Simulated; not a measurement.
# GaSe: 4 layers

The parent structure is GaSe in the beta-GaS type structure (space group P6_3/mmc, No. 194; a = 3.754 Å, c = 16.118 Å; layered, stacked along the Cartesian z axis).

One thing is altered: a free-standing slab of 4 layers (16 atoms, 4 a layer) is cut normal to the stacking axis, with 15 Å of vacuum and the in-plane cell relaxed.

Level of theory: r2SCAN+rVV10 (plane waves to 500 eV, PAW, without spin-orbit coupling). k-mesh 10×10×1 (Γ-centred); smearing 0.05 eV (Fermi–Dirac), for the changed cell.

```json
[
 {"quantity": "layer's space group (with vacuum)", "base": "–", "changed": "P-3m1 (No. 164)", "shift": "–"},
 {"quantity": "shortest interatomic distance", "base": "2.431 Å", "changed": "2.432 Å", "shift": "0.0000 Å"},
 {"quantity": "band gap", "base": "1.47 eV", "changed": "1.73 eV", "shift": "+0.266 eV"},
 {"quantity": "gap character", "base": "–", "changed": "indirect, Γ → M", "shift": "–"},
 {"quantity": "smallest direct gap", "base": "1.47 eV", "changed": "1.74 eV", "shift": "+0.27 eV"},
 {"quantity": "excess energy per area of both faces (slab less bulk energy over the cell's area: twice a surface energy)", "base": "–", "changed": "0.25 J/m²", "shift": "–"},
 {"quantity": "thickness between the outermost nuclei", "base": "–", "changed": "28.94 Å", "shift": "–"}
]
```

Final structure:

```xyz
16
Lattice="3.7525 0.0000 0.0000 1.8763 3.2498 0.0000 0.0000 0.0000 43.9251" Properties=species:S:1:pos:R:3 pbc="T T T"
Se     3.7525     2.1665     7.4929
Ga     1.8763     1.0833     8.6520
Ga     1.8763     1.0833    11.0837
Se     3.7525     2.1665    12.2429
Se     1.8763     1.0833    15.5619
Ga     3.7525     2.1665    16.7207
Ga     3.7525     2.1665    19.1522
Se     1.8763     1.0833    20.3111
Se     3.7525     2.1665    23.6140
Ga     1.8763     1.0833    24.7729
Ga     1.8763     1.0833    27.2044
Se     3.7525     2.1665    28.3632
Se     1.8763     1.0833    31.6822
Ga     3.7525     2.1665    32.8414
Ga     3.7525     2.1665    35.2731
Se     1.8763     1.0833    36.4322
```

Slab and bulk use different k-meshes, which limits the precision of the excess energy. Whether these cells are dynamically stable was not tested. Labels are those of the standard path for the cell's own space group.

The program is a first-principles code.
